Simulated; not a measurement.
Bond-angle distributions (per cent of the angles at each element, bins of 10°) of a relaxed model of amorphous silicon (Si72) at 2.27 g/cm³. All values below come from PBE, scalar-relativistic without spin-orbit coupling (plane waves to 420 eV, PAW).

A CHGNet melt-quench gave the starting glass, which DFT then relaxed. The hot cell started wider than the set density and was brought back towards it in steps. It is the lowest in DFT energy of 2 quenches. It is a model cell: composition and starting density were chosen by hand, and all elements were melted together. No dispersion term was used. A short ab initio anneal came between quench and relaxation. Its density started from a set value of 2.27 and ended at 2.27 g/cm³. The quench (nominally 230 K/ps over its main leg) was far faster than any real one, so the model tends to hold more defects than a real film. One small periodic cell is one sample of the glass; other quenches scatter about these values. The volume was held where the preparation left it, at a PBE pressure of -0.6 GPa (tension). Stress components on the final sampling reach 1.5 GPa. On a 2×2×2 Γ-centred mesh force components of up to 0.19 eV/Å stay, since the relaxation ran on one k-point at (1/4, 1/4, 1/4).

Neighbours within Si-Si 2.72 Å count as bonded.

```csv
angle (°),at Si
50-60,1
60-70,1
70-80,3
80-90,9
90-100,24
100-110,23
110-120,18
120-130,10
130-140,7
140-150,3
150-160,1
160-170,1
170-180,0
```

They go with these counts of neighbours within the cut-offs, cation contacts included: Si mean 4.1, most often 4.
